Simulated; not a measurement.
System: antifluorite Li2Te. Method: LDA (plane waves, PAW).

Run with plane-wave cutoff 520 eV, 10×10×10 k mesh, Fermi–Dirac smearing 0.01 eV, scalar-relativistic PAW data made under PBE.

The cell has the measured lattice: a = b = c = 6.5168 Å, α = β = γ = 90.00°.

Task: Predict the band gap and smallest direct gap on the k points sampled.

Result: 
band gap: 2.38 eV
smallest direct gap on the k points sampled: 2.97 eV

Note: cell and atoms aren't relaxed at this level (pressure -2.0 GPa).

Spin–orbit coupling is not included; with these elements it can move the gap by several tenths of an eV or more.

The computed numbers hold no vibrational or temperature effects.
